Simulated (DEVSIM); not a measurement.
Structure: Ni/Ta2O5/SiO2/n-Si capacitor, at 400 K.

| layer (left to right) | material | thickness (nm) | Nd (cm⁻³) |
|---|---|---|---|
| 1 | Ta2O5 | 21.0 | - |
| 2 | SiO2 | 0.900 | - |
| 3 | Si | 6800 | 7.1e15 |

Metal gate on the left, work function 5.1 eV. Fixed charge at the semiconductor interface 0 cm⁻² (in units of +e); no interface traps.

Constants are typed, rounded textbook-type inputs, not results; the design itself was drawn at random and stands for no fabricated device. Values at 300 K; Nc and Nv go as T^1.5, mobilities as T to minus their exponent, the gap by Varshni's rule with the affinity fixed.

```csv
parameter,Ta2O5,SiO2,Si
gap (eV),4.4,9,1.124
affinity (eV),3.3,0.9,4.05
permittivity,24,3.9,11.7
Nc (cm⁻³),-,-,2.86e19
Nv (cm⁻³),-,-,3.1e19
Varshni α (eV/K),-,-,0.000473
Varshni β (K),-,-,636
```

DEVSIM, 1D Poisson equation in equilibrium, Boltzmann statistics, complete ionisation; no quantum confinement or tunnelling. Metal contacts follow the ideal Schottky-Mott rule: no Fermi-level pinning, no interface dipoles.

The substrate doping was swept, all else fixed.

```tsv
substrate doping (cm^-3)	threshold voltage (band bending 2φF) (V)	flat-band voltage (V)	minimum of the low-frequency capacitance (μF/cm²)
3.6e14	0.35	0.65	0.0146
7.1e14	0.33	0.67	0.0175
1.4e15	0.30	0.69	0.0222
3.6e15	0.25	0.73	0.0325
7.1e15	0.21	0.75	0.0410
1.4e16	0.17	0.77	0.0529
```

From the first row to the last the threshold voltage (band bending 2φF) goes from 0.35 to 0.17. From the first row to the last the flat-band voltage goes from 0.65 to 0.77.
